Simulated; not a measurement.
CsH (Fm-3m): electron mass 0.456 mₑ, hole mass 0.684 mₑ, dielectric constants ε∞ = 2.86 and ε₀ = 8.65, effective LO phonon energy 87 meV (band masses from PBEsol with spin-orbit coupling, rigid bands, cell and atoms relaxed with PBEsol; dielectric constants and zone-centre modes from r2SCAN run with an electronic-structure code on its own relaxed cell).

### Question
Estimate a shallow donor's binding energy, its radius and the Mott density in the hydrogenic model.

### Answer
E_d = 13.606 eV × m/ε₀² = 82.9 meV and a = 0.0529 nm × ε₀/m = 1.00 nm; n^(1/3) a = 0.26 gives 1.7e19 cm⁻³. The orbit is only a few bonds wide, so central-cell and polaron corrections will be large.

### Question
Bracket the exciton binding energy.

### Answer
The reduced mass is 0.274 mₑ, which gives 49.8 meV with ε₀ and 455 meV with ε∞. The phonon energy lies between the two, so neither limit holds, and the model's value lies between them.

Isotropic masses (harmonic means over directions) and a parabolic band; the masses carry the functional's gap error.

Formula and space group known from diffraction (Crystallography Open Database), not checked to be the room-temperature form: CsH (Fm-3m).
